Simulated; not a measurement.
**Si, pressure series**

Start from Si (space group Ia-3, No. 206).

```yaml
crystal:
  lattice:
    - [-3.32917, 3.32917, 3.32917]
    - [3.32917, -3.32917, 3.32917]
    - [3.32917, 3.32917, -3.32917]
  atoms:
    - { symbol: Si, position: [0.20295, 0.20295, 0.20295] }
    - { symbol: Si, position: [0.50000, 0.00000, 0.29705] }
    - { symbol: Si, position: [0.29705, 0.50000, 0.00000] }
    - { symbol: Si, position: [0.00000, 0.29705, 0.50000] }
    - { symbol: Si, position: [0.79705, 0.79705, 0.79705] }
    - { symbol: Si, position: [0.50000, 0.00000, 0.70295] }
    - { symbol: Si, position: [0.70295, 0.50000, 0.00000] }
    - { symbol: Si, position: [0.00000, 0.70295, 0.50000] }
```

Cell and atoms are relaxed at each pressure.

Level of theory: PBE, PAW, cutoff 420 eV, no spin-orbit coupling, earlier PAW set.

Notes on the quantities. enthalpy: H = E + PV relative to the base's energy.

| variant | volume per atom | enthalpy |
|---|---|---|
| base | 18.45 Å³ | – |
| pressure −2 GPa | … | -0.23 eV/atom |
| pressure −1 GPa | 18.67 Å³ | -0.12 eV/atom |
| pressure 0.3 GPa | 18.39 Å³ | +0.03 eV/atom |
| pressure 0.7 GPa | 18.30 Å³ | +0.08 eV/atom |
| pressure 1.5 GPa | 18.14 Å³ | +0.17 eV/atom |
| pressure 3 GPa | 17.85 Å³ | +0.34 eV/atom |
| pressure 5 GPa | 17.50 Å³ | +0.56 eV/atom |
| pressure 7.5 GPa | 17.11 Å³ | +0.83 eV/atom |
| pressure 10 GPa | 16.75 Å³ | +1.09 eV/atom |

Problem. Some entries are withheld; estimate them.

Solution. 
- pressure −2 GPa, volume per atom: 18.92 Å³

Load acts through the strain it causes; cell and atoms are relaxed under it. No phonon test of stability was made. Competing high-pressure phases were not computed. This is not the structure that Si has at room temperature and ambient pressure.
